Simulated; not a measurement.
**Element substitutions in Nb**

The parent structure is Nb in the bcc (W type) structure (space group Im-3m, No. 229).

```
Nb
1.0
   -1.63610     1.63610     1.63610
    1.63610    -1.63610     1.63610
    1.63610     1.63610    -1.63610
Nb
1
Direct
  0.00000   0.00000   0.00000
```

Each row replaces one element on all its sites; cell and atoms are relaxed.

Levels (PAW, earlier PAW set): PBEsol (420 eV, spin-orbit coupling left out); PBEsol+SOC (420 eV, spin-orbit coupling included).

Pressures by level, all at the geometries relaxed with PBEsol:

```
case      PBEsol  PBEsol+SOC
-------  -------  ----------
base     0.0 GPa     0.0 GPa
Nb → V   0.0 GPa     0.0 GPa
Nb → Y   0.0 GPa     0.0 GPa
Nb → Sc  0.0 GPa     0.0 GPa
```

The PBEsol pressures are zero because the cells were relaxed at that level. The PBEsol+SOC pressures are single points at the same geometries, and show that spin-orbit coupling hardly changes the pressure in these four metals. Differences between runs with and without spin-orbit coupling are approximate. Whether these cells are dynamically stable was not tested. Y and Sc are hcp at room temperature and bcc only at high temperature, so their bcc cells here are static models of those phases. Seeded moments were not kept for Nb → V. The base started in P-1 and relaxed to Im-3m at this level. The runs without spin-orbit coupling are not spin-polarised. Y and Sc have a high density of states at the Fermi level and may be magnetic at this level.
